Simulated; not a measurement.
Structure of amorphous Si₂₆O₄₆ (periodic cell): The frame is taken from the quench, at a set temperature of 300 K (mean kinetic temperature of the stretch 324 K), run with the CHGNet potential and a short-range wall. O atoms were pushed apart under 1.9 Å during the dynamics, to hinder bonds among them. The volume is set by the preparation, not predicted. It is a model cell: composition and starting density were chosen by hand, and all elements were melted together. Formal charges leave 12 electrons over. Levels lie close to the Fermi energy in this frame, and no moments were tried. The stretch lasted under a few ps.

```yaml
crystal:
  lattice:
    - [10.16936, 0.00000, 0.00000]
    - [0.00000, 10.16936, 0.00000]
    - [0.00000, 0.00000, 10.16936]
  atoms:
    - { symbol: Si, position: [0.84557, 0.75414, 0.18094] }
    - { symbol: Si, position: [0.58118, 0.51266, 0.52899] }
    - { symbol: Si, position: [0.76724, 0.90078, 0.67704] }
    - { symbol: Si, position: [0.33647, 0.44261, 0.36949] }
    - { symbol: Si, position: [0.24171, 0.06442, 0.98000] }
    - { symbol: Si, position: [0.26757, 0.73524, 0.71817] }
    - { symbol: Si, position: [0.78126, 0.28472, 0.17393] }
    - { symbol: Si, position: [0.65376, 0.17926, 0.69873] }
    - { symbol: Si, position: [0.91549, 0.16851, 0.80737] }
    - { symbol: Si, position: [0.60897, 0.80578, 0.01447] }
    - { symbol: Si, position: [0.95109, 0.51695, 0.02975] }
    - { symbol: Si, position: [0.67019, 0.77598, 0.42056] }
    - { symbol: Si, position: [0.35082, 0.01101, 0.79124] }
    - { symbol: Si, position: [0.95104, 0.69939, 0.76601] }
    - { symbol: Si, position: [0.25444, 0.73624, 0.40578] }
    - { symbol: Si, position: [0.85138, 0.39494, 0.44484] }
    - { symbol: Si, position: [0.47540, 0.23304, 0.18175] }
    - { symbol: Si, position: [0.45823, 0.92054, 0.26211] }
    - { symbol: Si, position: [0.21279, 0.12554, 0.57361] }
    - { symbol: Si, position: [0.14680, 0.31644, 0.94449] }
    - { symbol: Si, position: [0.82209, 0.00669, 0.04173] }
    - { symbol: Si, position: [0.43653, 0.32010, 0.88223] }
    - { symbol: Si, position: [0.01388, 0.62448, 0.49831] }
    - { symbol: Si, position: [0.11321, 0.37561, 0.54449] }
    - { symbol: Si, position: [0.50956, 0.58907, 0.81218] }
    - { symbol: Si, position: [0.00916, 0.04554, 0.65719] }
    - { symbol: O, position: [0.91423, 0.53620, 0.40107] }
    - { symbol: O, position: [0.95529, 0.64083, 0.14423] }
    - { symbol: O, position: [0.96279, 0.32442, 0.54946] }
    - { symbol: O, position: [0.51577, 0.22503, 0.77869] }
    - { symbol: O, position: [0.66713, 0.01689, 0.72443] }
    - { symbol: O, position: [0.20073, 0.27509, 0.63383] }
    - { symbol: O, position: [0.31823, 0.59956, 0.33082] }
    - { symbol: O, position: [0.51222, 0.45685, 0.89997] }
    - { symbol: O, position: [0.18854, 0.38442, 0.40520] }
    - { symbol: O, position: [0.11273, 0.52785, 0.58744] }
    - { symbol: O, position: [0.10161, 0.45456, 0.01726] }
    - { symbol: O, position: [0.88283, 0.97862, 0.59016] }
    - { symbol: O, position: [0.89932, 0.89058, 0.11831] }
    - { symbol: O, position: [0.91525, 0.06026, 0.92441] }
    - { symbol: O, position: [0.43893, 0.08885, 0.24368] }
    - { symbol: O, position: [0.84859, 0.30174, 0.31623] }
    - { symbol: O, position: [0.18306, 0.20268, 0.04824] }
    - { symbol: O, position: [0.55554, 0.71432, 0.89463] }
    - { symbol: O, position: [0.91457, 0.66554, 0.61699] }
    - { symbol: O, position: [0.35226, 0.60652, 0.76531] }
    - { symbol: O, position: [0.84006, 0.80874, 0.79156] }
    - { symbol: O, position: [0.59236, 0.55649, 0.67722] }
    - { symbol: O, position: [0.70441, 0.40594, 0.51286] }
    - { symbol: O, position: [0.00747, 0.28987, 0.86677] }
    - { symbol: O, position: [0.33572, 0.85715, 0.79068] }
    - { symbol: O, position: [0.80991, 0.77219, 0.33986] }
    - { symbol: O, position: [0.62230, 0.29596, 0.20597] }
    - { symbol: O, position: [0.68036, 0.81003, 0.57701] }
    - { symbol: O, position: [0.59229, 0.63347, 0.42147] }
    - { symbol: O, position: [0.11371, 0.72997, 0.77005] }
    - { symbol: O, position: [0.70899, 0.71382, 0.10618] }
    - { symbol: O, position: [0.45287, 0.23888, 0.02202] }
    - { symbol: O, position: [0.67727, 0.94752, 0.98502] }
    - { symbol: O, position: [0.92648, 0.59065, 0.89078] }
    - { symbol: O, position: [0.48343, 0.84880, 0.12009] }
    - { symbol: O, position: [0.32845, 0.03448, 0.63136] }
    - { symbol: O, position: [0.85230, 0.39715, 0.07909] }
    - { symbol: O, position: [0.57422, 0.89224, 0.36606] }
    - { symbol: O, position: [0.77691, 0.25093, 0.77876] }
    - { symbol: O, position: [0.29141, 0.75404, 0.56142] }
    - { symbol: O, position: [0.80591, 0.13350, 0.13044] }
    - { symbol: O, position: [0.38135, 0.34478, 0.25231] }
    - { symbol: O, position: [0.31908, 0.85962, 0.32059] }
    - { symbol: O, position: [0.44310, 0.44427, 0.48881] }
    - { symbol: O, position: [0.28077, 0.34859, 0.85811] }
    - { symbol: O, position: [0.09266, 0.73043, 0.40817] }
```

Level of theory: PBE, scalar-relativistic without spin-orbit coupling (plane waves to 420 eV, PAW). Sampling: the zone centre alone; Fermi-Dirac width 0.02 eV; no spin polarisation. One k-point is coarse where levels lie close to the Fermi energy, as here: forces can move by some tenths of an eV/Å on a denser mesh.

Problem. What static pressure (without the ions' kinetic part) does the frame have on this sampling and cutoff?

Solution. 1.23 GPa

Problem. Give the DFT forces beside those of the CHGNet potential, and the mean absolute difference of the components.

Solution. 
| atom | Fx | Fy | Fz | Fx CHGNet | Fy CHGNet | Fz CHGNet |
|---|---|---|---|---|---|---|
| Si1 | 0.51 | -1.22 | 0.01 | 0.71 | -1.27 | 0.17 |
| Si2 | 0.76 | -0.69 | -2.02 | 0.53 | -0.50 | -1.76 |
| Si3 | -0.65 | 0.19 | -1.03 | -0.16 | 0.02 | -0.78 |
| Si4 | -0.61 | 0.28 | -0.75 | -0.50 | 0.21 | -0.64 |
| Si5 | -0.92 | -1.50 | 2.28 | 0.09 | -0.65 | -0.02 |
| Si6 | -0.40 | -1.25 | 0.34 | -0.44 | -0.74 | 0.34 |
| Si7 | -0.44 | 0.60 | 0.18 | -0.29 | 0.53 | 0.03 |
| Si8 | -0.72 | 0.56 | -0.91 | -0.45 | -0.04 | 0.38 |
| Si9 | -0.06 | 3.10 | 0.79 | 0.66 | 1.53 | 0.21 |
| Si10 | -1.25 | -0.17 | 2.74 | -1.08 | -0.21 | 2.32 |
| Si11 | 1.32 | 0.41 | 1.25 | 1.18 | 0.70 | 1.38 |
| Si12 | -0.65 | -0.33 | 0.63 | -0.42 | -0.25 | 0.47 |
| Si13 | 0.40 | 2.01 | -1.03 | 0.09 | 1.18 | 0.76 |
| Si14 | 2.00 | -1.80 | 2.86 | 2.01 | -1.49 | 2.66 |
| Si15 | 2.01 | -0.47 | -1.29 | 1.54 | -0.41 | -1.05 |
| Si16 | -0.34 | -0.96 | 0.54 | 0.00 | -0.82 | 0.34 |
| Si17 | -0.22 | 1.11 | 0.15 | -0.28 | 0.97 | 0.22 |
| Si18 | -1.44 | 1.16 | -1.04 | -1.26 | 1.12 | -0.79 |
| Si19 | -1.35 | -0.77 | -1.21 | -1.17 | -0.33 | -0.73 |
| Si20 | -1.22 | 2.60 | -0.29 | -0.94 | 1.87 | -0.34 |
| Si21 | -0.35 | -0.61 | -1.04 | -0.44 | -0.49 | -0.90 |
| Si22 | 0.53 | -1.40 | 0.97 | 0.06 | -1.10 | 0.72 |
| Si23 | -1.05 | -1.34 | -0.44 | -0.73 | -1.07 | -0.27 |
| Si24 | 0.90 | -0.53 | 0.11 | 0.78 | -0.52 | 0.30 |
| Si25 | -1.91 | -0.66 | -1.31 | -1.62 | -0.47 | -1.22 |
| Si26 | 2.30 | 0.16 | 0.06 | 1.49 | 0.13 | -0.18 |
| O27 | 0.92 | 0.31 | 0.84 | 0.75 | 0.19 | 0.78 |
| O28 | -0.64 | -0.86 | -0.50 | -0.61 | -0.88 | -0.57 |
| O29 | -1.56 | 0.25 | -1.19 | -1.51 | 0.47 | -1.16 |
| O30 | -0.41 | 0.24 | -0.25 | 0.26 | 0.10 | -0.41 |
| O31 | 0.12 | -0.83 | 0.75 | -0.11 | 0.23 | 0.29 |
| O32 | 0.20 | 0.23 | 0.37 | 0.31 | 0.26 | 0.19 |
| O33 | -1.00 | 0.98 | 0.87 | -0.92 | 0.99 | 0.76 |
| O34 | 0.57 | 0.87 | 0.27 | 0.62 | 0.70 | 0.39 |
| O35 | 0.63 | -0.25 | -0.70 | 0.51 | -0.21 | -0.75 |
| O36 | 0.05 | 1.18 | -0.03 | 0.00 | 1.00 | -0.04 |
| O37 | -0.14 | 0.11 | 0.61 | -0.04 | 0.09 | 0.58 |
| O38 | -0.84 | -1.52 | -0.86 | -0.92 | -1.00 | -0.47 |
| O39 | 0.04 | 0.38 | 0.28 | 0.00 | 0.38 | 0.23 |
| O40 | -0.49 | -1.00 | 0.07 | -0.51 | -0.64 | 0.18 |
| O41 | 0.72 | -1.51 | 0.01 | 0.67 | -1.43 | -0.05 |
| O42 | 0.37 | 0.03 | 0.72 | 0.33 | -0.01 | 0.73 |
| O43 | 0.12 | -0.62 | -0.22 | -0.05 | -0.59 | 0.38 |
| O44 | 0.82 | 1.15 | 0.49 | 0.62 | 0.90 | 0.34 |
| O45 | -0.12 | 0.06 | -1.19 | -0.17 | -0.11 | -1.18 |
| O46 | 0.70 | 0.40 | 0.25 | 0.69 | 0.23 | 0.30 |
| O47 | -0.93 | 1.85 | 0.23 | -0.96 | 1.66 | 0.29 |
| O48 | -0.19 | 0.96 | 2.01 | -0.12 | 0.82 | 1.72 |
| O49 | 0.58 | 0.60 | -0.63 | 0.41 | 0.34 | -0.44 |
| O50 | 1.02 | -0.61 | -0.64 | 0.46 | -0.62 | -0.65 |
| O51 | 0.23 | -1.44 | 1.03 | 0.20 | -1.22 | 0.62 |
| O52 | -0.10 | 0.12 | -0.46 | -0.24 | 0.18 | -0.41 |
| O53 | 0.66 | -0.26 | -0.56 | 0.59 | -0.25 | -0.46 |
| O54 | 0.95 | 0.24 | 0.21 | 0.79 | 0.14 | 0.17 |
| O55 | 0.81 | 0.35 | 0.03 | 0.73 | 0.31 | 0.01 |
| O56 | -0.89 | 0.26 | -0.27 | -0.85 | 0.11 | -0.23 |
| O57 | -0.71 | 0.38 | -0.70 | -0.79 | 0.40 | -0.74 |
| O58 | -0.28 | -0.44 | 0.32 | -0.09 | -0.27 | 0.22 |
| O59 | 1.18 | 0.30 | 0.30 | 1.11 | 0.37 | 0.19 |
| O60 | -0.56 | 0.97 | -2.01 | -0.56 | 0.80 | -1.97 |
| O61 | 1.04 | -0.37 | -1.08 | 0.92 | -0.33 | -0.86 |
| O62 | 1.25 | 0.65 | -0.54 | 0.52 | 0.57 | -0.18 |
| O63 | -0.81 | -0.01 | -0.10 | -0.78 | -0.02 | -0.20 |
| O64 | 0.43 | 0.07 | -0.33 | 0.37 | 0.05 | -0.24 |
| O65 | 0.30 | -0.77 | 0.63 | -0.15 | -0.65 | 0.14 |
| O66 | -0.03 | -0.16 | -0.56 | 0.02 | -0.20 | -0.60 |
| O67 | -0.48 | 0.85 | 0.70 | -0.40 | 0.77 | 0.70 |
| O68 | 0.23 | -0.09 | -0.22 | 0.23 | -0.13 | -0.35 |
| O69 | -0.44 | -0.29 | 0.56 | -0.21 | -0.25 | 0.40 |
| O70 | -0.18 | -0.74 | 0.58 | -0.11 | -0.67 | 0.60 |
| O71 | -0.18 | -0.45 | 0.25 | -0.16 | -0.26 | 0.11 |
| O72 | -0.14 | -0.03 | 0.12 | -0.18 | -0.18 | 0.06 |
(forces in eV/Å)
Mean absolute difference 0.204 eV/Å against an r.m.s. DFT component of 0.91 eV/Å.
